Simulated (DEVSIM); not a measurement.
Structure: Al/Ta2O5/n-Ge capacitor, at 300 K.

```csv
layer (left to right),material,thickness (nm),Nd (cm⁻³)
1,Ta2O5,13.0,-
2,Ge,2700,5e15
```

Metal gate on the left, work function 4.1 eV. Fixed charge at the semiconductor interface -2.6e10 cm⁻² (in units of +e); interface traps 5.3e10 cm⁻² eV⁻¹, uniform in energy, neutral level at 0.3 of the gap above the valence band.

Constants are typed, rounded textbook-type inputs, not results; the design itself was drawn at random and stands for no fabricated device. Values at 300 K.

| parameter | Ta2O5 | Ge |
|---|---|---|
| gap (eV) | 4.4 | 0.664 |
| affinity (eV) | 3.3 | 4 |
| permittivity | 24 | 16 |
| Nc (cm⁻³) | - | 1.04e19 |
| Nv (cm⁻³) | - | 6e18 |

DEVSIM, 1D Poisson equation in equilibrium, Boltzmann statistics, complete ionisation; no quantum confinement or tunnelling. Metal contacts follow the ideal Schottky-Mott rule: no Fermi-level pinning, no interface dipoles.

Question: Tabulate band edges, carrier densities and field at -0.35 V on the gate.

Answer: Energies count from the Fermi level of the right contact; mesh points crowd at the junctions.

```json
[
 {"x (μm)": "0.000", "Ec (eV)": "1.150", "Ev (eV)": "-3.250", "n (cm⁻³)": "< 1e2", "p (cm⁻³)": "< 1e2", "field (V/cm)": "-8500"},
 {"x (μm)": "0.001345", "Ec (eV)": "1.149", "Ev (eV)": "-3.251", "n (cm⁻³)": "< 1e2", "p (cm⁻³)": "< 1e2", "field (V/cm)": "-8500"},
 {"x (μm)": "0.003814", "Ec (eV)": "1.147", "Ev (eV)": "-3.253", "n (cm⁻³)": "< 1e2", "p (cm⁻³)": "< 1e2", "field (V/cm)": "-8500"},
 {"x (μm)": "0.008250", "Ec (eV)": "1.143", "Ev (eV)": "-3.257", "n (cm⁻³)": "< 1e2", "p (cm⁻³)": "< 1e2", "field (V/cm)": "-8500"},
 {"x (μm)": "0.01181", "Ec (eV)": "1.140", "Ev (eV)": "-3.260", "n (cm⁻³)": "< 1e2", "p (cm⁻³)": "< 1e2", "field (V/cm)": "-8500"},
 {"x (μm)": "0.01308", "Ec (eV)": "0.439", "Ev (eV)": "-0.225", "n (cm⁻³)": "4.4e11", "p (cm⁻³)": "9.9e14", "field (V/cm)": "-16000"},
 {"x (μm)": "0.01455", "Ec (eV)": "0.437", "Ev (eV)": "-0.227", "n (cm⁻³)": "4.8e11", "p (cm⁻³)": "9.1e14", "field (V/cm)": "-16000"},
 {"x (μm)": "0.01984", "Ec (eV)": "0.428", "Ev (eV)": "-0.236", "n (cm⁻³)": "6.6e11", "p (cm⁻³)": "6.6e14", "field (V/cm)": "-15000"},
 {"x (μm)": "0.02928", "Ec (eV)": "0.414", "Ev (eV)": "-0.250", "n (cm⁻³)": "1.1e12", "p (cm⁻³)": "3.8e14", "field (V/cm)": "-15000"},
 {"x (μm)": "0.05117", "Ec (eV)": "0.383", "Ev (eV)": "-0.281", "n (cm⁻³)": "3.8e12", "p (cm⁻³)": "1.2e14", "field (V/cm)": "-13000"},
 {"x (μm)": "0.09756", "Ec (eV)": "0.327", "Ev (eV)": "-0.337", "n (cm⁻³)": "3.4e13", "p (cm⁻³)": "1.3e13", "field (V/cm)": "-11000"},
 {"x (μm)": "0.2652", "Ec (eV)": "0.219", "Ev (eV)": "-0.445", "n (cm⁻³)": "2.2e15", "p (cm⁻³)": "2.0e11", "field (V/cm)": "-2800"},
 {"x (μm)": "0.5641", "Ec (eV)": "0.198", "Ev (eV)": "-0.466", "n (cm⁻³)": "4.9e15", "p (cm⁻³)": "8.8e10", "field (V/cm)": "-44"},
 {"x (μm)": "1.257", "Ec (eV)": "0.198", "Ev (eV)": "-0.466", "n (cm⁻³)": "5.0e15", "p (cm⁻³)": "8.7e10", "field (V/cm)": "≈ 0"},
 {"x (μm)": "2.191", "Ec (eV)": "0.198", "Ev (eV)": "-0.466", "n (cm⁻³)": "5.0e15", "p (cm⁻³)": "8.7e10", "field (V/cm)": "≈ 0"},
 {"x (μm)": "2.482", "Ec (eV)": "0.198", "Ev (eV)": "-0.466", "n (cm⁻³)": "5.0e15", "p (cm⁻³)": "8.7e10", "field (V/cm)": "≈ 0"},
 {"x (μm)": "2.608", "Ec (eV)": "0.198", "Ev (eV)": "-0.466", "n (cm⁻³)": "5.0e15", "p (cm⁻³)": "8.7e10", "field (V/cm)": "≈ 0"},
 {"x (μm)": "2.667", "Ec (eV)": "0.198", "Ev (eV)": "-0.466", "n (cm⁻³)": "5.0e15", "p (cm⁻³)": "8.7e10", "field (V/cm)": "≈ 0"},
 {"x (μm)": "2.698", "Ec (eV)": "0.198", "Ev (eV)": "-0.466", "n (cm⁻³)": "5.0e15", "p (cm⁻³)": "8.7e10", "field (V/cm)": "≈ 0"},
 {"x (μm)": "2.707", "Ec (eV)": "0.198", "Ev (eV)": "-0.466", "n (cm⁻³)": "5.0e15", "p (cm⁻³)": "8.7e10", "field (V/cm)": "≈ 0"},
 {"x (μm)": "2.711", "Ec (eV)": "0.198", "Ev (eV)": "-0.466", "n (cm⁻³)": "5.0e15", "p (cm⁻³)": "8.7e10", "field (V/cm)": "≈ 0"},
 {"x (μm)": "2.713", "Ec (eV)": "0.198", "Ev (eV)": "-0.466", "n (cm⁻³)": "5.0e15", "p (cm⁻³)": "8.7e10", "field (V/cm)": "≈ 0"}
]
```
